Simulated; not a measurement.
Structure of liquid or glassy (it is in mid-quench) C48 (periodic cell): The frame is taken from the quench, at a set temperature of 2025 K (mean kinetic temperature of the ramp that ends there 3143 K), run with the CHGNet potential and a short-range wall. The volume is set by the preparation, not predicted. It is a model cell: composition and starting density were chosen by hand, and all elements were melted together. The stretch lasted under a few ps.

```xyz
48
Lattice="7.3359 0.0000 0.0000 0.0000 7.3359 0.0000 0.0000 0.0000 7.3359" Properties=species:S:1:pos:R:3 pbc="T T T"
C      4.6058     6.1480     1.8520
C      6.1507     1.1216     6.6608
C      3.4166     5.9841     2.5596
C      7.2352     3.7517     6.6905
C      6.8047     5.4294     5.0233
C      5.5198     4.3013     3.4048
C      3.4495     3.1818     1.4236
C      3.6488     3.5500     3.9389
C      1.0581     5.9070     2.4469
C      1.4364     2.7567     4.5572
C      5.2235     0.6177     3.5362
C      6.4962     0.0799     0.7371
C      3.7509     3.4866     6.0742
C      0.2413     6.2903     0.0680
C      3.3177     0.9927     7.2880
C      6.7873     1.6417     5.5226
C      4.1691     3.5024     2.8210
C      4.6453     4.6798     5.8655
C      3.1017     6.5775     3.6823
C      5.6117     7.1056     2.6487
C      7.0986     3.9312     1.5184
C      6.1210     3.5717     0.2285
C      3.9239     2.5771     0.0162
C      5.1284     6.5265     0.4421
C      5.5046     5.0581     4.6661
C      0.1000     5.5653     1.3526
C      1.7992     6.3232     4.5722
C      1.9679     0.9303     0.3569
C      5.3469     5.1541     6.9295
C      2.2597     4.0032     1.2489
C      7.1837     5.2663     6.3324
C      2.2529     5.3315     2.1885
C      3.9235     0.1554     4.4411
C      6.8172     0.7684     1.8423
C      4.4235     0.1724     6.8446
C      1.3559     1.7598     1.2279
C      0.2617     2.8110     5.7064
C      3.2293     0.3009     5.6818
C      0.1522     1.4075     3.0926
C      6.3702     1.1793     4.2587
C      6.7670     3.7141     2.8227
C      2.9077     3.5275     4.9119
C      2.0576     6.7942     5.9549
C      1.1363     3.2422     1.3108
C      1.1808     7.1937     7.0627
C      0.6377     5.9015     3.9945
C      0.7263     2.6061     3.4400
C      5.4709     2.4823     7.2200
```

The numbers are results of PBE-D3(BJ), scalar-relativistic without spin-orbit coupling (plane waves to 420 eV, PAW), not measurements. Sampling: one k-point at (1/4, 1/4, 1/4); Fermi-Dirac width 0.1 eV; no spin polarisation.

**Question.** What static pressure (without the ions' kinetic part) does the frame have on this sampling and cutoff?

**Answer.** -0.47 GPa

**Question.** Give the forces on the atoms.

**Answer.** 
| atom | Fx | Fy | Fz |
|---|---|---|---|
| C1 | 4.09 | 4.53 | 1.18 |
| C2 | -5.99 | 1.63 | 4.20 |
| C3 | 0.83 | -1.39 | -3.45 |
| C4 | 2.83 | 1.51 | -4.33 |
| C5 | 2.13 | 2.95 | -5.68 |
| C6 | 1.01 | -2.40 | -1.91 |
| C7 | 2.00 | 1.16 | -0.74 |
| C8 | 0.58 | -0.51 | -4.13 |
| C9 | -5.85 | -1.42 | 1.14 |
| C10 | 1.32 | 3.34 | 6.50 |
| C11 | -2.91 | 0.60 | 10.11 |
| C12 | -2.14 | -1.35 | -7.71 |
| C13 | 0.17 | 2.47 | 0.80 |
| C14 | -2.57 | -2.89 | 1.68 |
| C15 | 3.31 | 5.08 | -3.47 |
| C16 | -1.21 | -1.62 | -2.04 |
| C17 | 3.18 | 0.65 | -6.36 |
| C18 | -0.08 | -1.57 | -1.71 |
| C19 | -0.86 | 3.99 | 8.23 |
| C20 | -2.05 | -2.24 | -5.07 |
| C21 | 0.25 | 2.05 | -2.03 |
| C22 | 1.73 | 4.89 | 1.19 |
| C23 | 0.89 | -0.68 | 1.14 |
| C24 | -0.81 | -2.94 | -0.20 |
| C25 | -0.83 | -3.11 | -0.82 |
| C26 | 2.38 | -2.10 | 1.68 |
| C27 | 2.25 | -0.12 | 1.11 |
| C28 | -2.51 | -1.28 | 2.13 |
| C29 | 4.15 | 0.13 | 4.37 |
| C30 | 1.75 | 2.72 | 3.94 |
| C31 | -1.71 | -0.62 | 4.56 |
| C32 | 0.00 | -3.63 | -5.50 |
| C33 | 0.11 | 0.03 | -4.21 |
| C34 | 1.02 | 0.88 | 6.16 |
| C35 | 0.79 | -0.08 | 0.96 |
| C36 | -0.49 | 2.76 | -1.28 |
| C37 | 2.84 | 0.48 | -1.15 |
| C38 | 2.99 | -0.42 | 4.10 |
| C39 | -5.74 | -3.23 | -1.58 |
| C40 | 2.64 | 0.67 | -1.87 |
| C41 | -2.36 | 0.51 | 4.05 |
| C42 | -7.72 | -3.89 | 5.67 |
| C43 | -0.85 | 0.95 | -3.03 |
| C44 | -0.77 | -2.35 | -0.43 |
| C45 | 8.01 | 0.25 | -3.59 |
| C46 | -0.91 | -0.66 | -0.37 |
| C47 | -1.20 | 1.89 | -3.33 |
| C48 | -3.73 | -5.62 | 1.10 |
(forces in eV/Å)
